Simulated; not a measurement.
By hand: energy change on adding Sn to slab B from Sn (white tin)

This concerns the energy change on adding Sn to slab B from Sn (white tin). Reaction: cell B + Sn (white tin) → cell A. The sign is products less reactants.

A: a slab of Zr (hcp, P6₃/mmc) cut along (0001), 37 atoms, hexagonal cell of 9.69 Å (81.4 Å²), symmetry P3m1 within 0.02 Å, 9.8 Å thick under 16 Å of vacuum, in-plane vectors held at the crystal's; planes from bottom to top: Zr9 × 4 | Sn, its two faces unlike (dipole correction applied); added, foreign or displaced atoms, above the top plane: Sn bound to 3 Zr at 2.98 Å; against B it holds Sn more, on a cell with nine atoms a plane. Spin state of A with PBE: run without spin.

B: a slab of Zr (hcp, P6₃/mmc) cut along (0001), 36 atoms, hexagonal cell of 9.69 Å (81.4 Å²), symmetry P-3m1 within 0.02 Å, 7.6 Å thick under 16 Å of vacuum, in-plane vectors held at the crystal's; planes from bottom to top: Zr9 × 4; all atoms within 0.5 Å of the crystal's sites, so no reconstruction; spin state with PBE: run without spin.

Setting: static, neutral cells (PAW) whose structures rest at the PBE level. The program runs with its PAW set soft_1. Other levels take these structures. The lattices are those relaxed with PBE, so at other levels the solids can be strained, which adds to the spread. Larger cells are relaxed from a start prepared with the learned potential CHGNet, on a coarser mesh till forces fall under 0.03 eV/Å, which some starts already meet. A dispersion term (D3(BJ), or D4 for r2SCAN) was computed beside these levels and is taken off wherever the name lacks it. Space groups of crystals are read within 0.01 Å. The runs are scalar-relativistic, without spin-orbit coupling. Cell A has symmetry P3m1 within 0.02 Å and got no random move, so less symmetric positions, which may lie lower, weren't tried.

Total energies of the cells in eV, at zero smearing width. They compare only within one column; the weights balance every element.

```csv
cell,atoms,weight,PBE,RPBE
A: Zr(0001) slab with Sn,37,+1,-156627.55083,-156883.03229
B: Zr(0001) slab,36,−1,-150602.55578,-150849.41957
Sn (white tin),2,−1/2,-12048.49725,-12065.59299
```

PBE: (-156627.55083) − (-150602.55578) − 1/2 × (-12048.49725) = -0.746 eV.

RPBE: (-156883.03229) − (-150849.41957) − 1/2 × (-12065.59299) = -0.816 eV.

What follows from the PBE value: Per mole of the reaction as written, -0.746 eV × 96.485 = -72.0 kJ.
